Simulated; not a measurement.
InTe monolayer (InTe a predicted or substrate-bound sheet, here free), space group P-6m2.

The geometry comes from a PBE+D3(BJ) relaxation.

```xyz
4
Lattice="4.3124 0.0000 0.0000 -2.1562 3.7346 0.0000 0.0000 0.0000 23.5800" Properties=species:S:1:pos:R:3 pbc="T T T"
Te     2.1562     1.2449     8.9894
In     0.0000     2.4897    10.3955
In     0.0000     2.4897    13.1845
Te     2.1562     1.2449    14.5906
```

Calculation: PBE+D3(BJ) with spin-orbit coupling (plane waves to 420 eV, PAW).  Its k-point mesh 9×9×1, Fermi–Dirac width 0.01 eV.

Problem. List the levels next to the gap at Γ of this cell's own (folded) zone, from the top of the valence band (the table ends after a fixed count of bands, which can cut a degenerate set).

Solution. 
```tsv
band	E − E_v (eV)
v8	-0.743
v7	-0.743
v6	-0.139
v5	-0.139
v4	-0.021
v3	-0.021
v2	-0.008
v1	-0.008
c1	1.470
c2	1.470
c3	2.311
c4	2.311
c5	3.587
c6	3.587
c7	3.936
c8	3.936
```
